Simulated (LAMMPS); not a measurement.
Simulation of Mo (bcc), 1024 atoms, at 100 K and 0 GPa, heated as the crystal.

Level of theory: classical MD, pair style meam, file MoCoNiVFeAlCr_2nn.meam; code LAMMPS.

Starting crystal:

```
Mo
1.0
    3.15000     0.00000     0.00000
    0.00000     3.15000     0.00000
    0.00000     0.00000     3.15000
Mo
2
Direct
  0.00000   0.00000   0.00000
  0.50000   0.50000   0.50000
```

**Question.** Estimate the first peak of g(r), the density, the state found, the enthalpy per atom for this model.

**Answer.** first peak of g(r): 2.73 Å, height 15.5; density: 10.2112 ± 0.0001 g/cm³; state found: crystal; no diffusion seen in 30 ps; enthalpy per atom: -6.7840 ± 0.0001 eV.
